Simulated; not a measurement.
Functionals compared on the (110) surface of zinc-blende AlP in its 1x1 cell (cut with top plane Al + P, bottom plane Al + P), outermost plane spacing 1.95 Å in the ideal cut, in the program (plane waves, PAW). The structure was relaxed with PBE; the other rows are single points on it, each with its references at the same level. Cutoff 420 eV (500 eV for r2SCAN). Ionisation potential less electron affinity is the bulk band gap; PBE's edges come from a band calculation, the others move with the bulk's levels on the slab's mesh. HSE06 used the coarser mesh 4x3x1.

Slab: 14 atoms, Al7P7, 11.7 Å thick at the start; k 7x5x1, smearing 0.025 eV, dipole-corrected; all atoms relaxed; symmetry of the start imposed; no spin, no spin-orbit, no U. These notes are the PBE run's.

| functional | surface energy (J/m²) | ionisation potential (eV) | electron affinity (eV) | rough cost of the single point |
|---|---|---|---|---|
| PBE | 0.90 | 5.67 | 4.03 | – |
| LDA | 1.07 | 5.81 | 4.31 | around 22 core-seconds (rough) |
| PBEsol | 0.99 | 5.66 | 4.17 | roughly 23 core-seconds |
| RPBE | 0.79 | 5.62 | 3.90 | roughly 22 core-seconds |
| r2SCAN | 1.04 | 5.94 | 3.98 | very roughly 50 core-seconds |
| HSE06 | [?] | [?] | [?] | about 3 core-minutes (a rough figure) |

Question: Fill in the missing entries.

Answer: 
- HSE06, surface energy (J/m²): 0.99
- HSE06, ionisation potential (eV): 6.19
- HSE06, electron affinity (eV): 3.88

The program is an electronic-structure code.
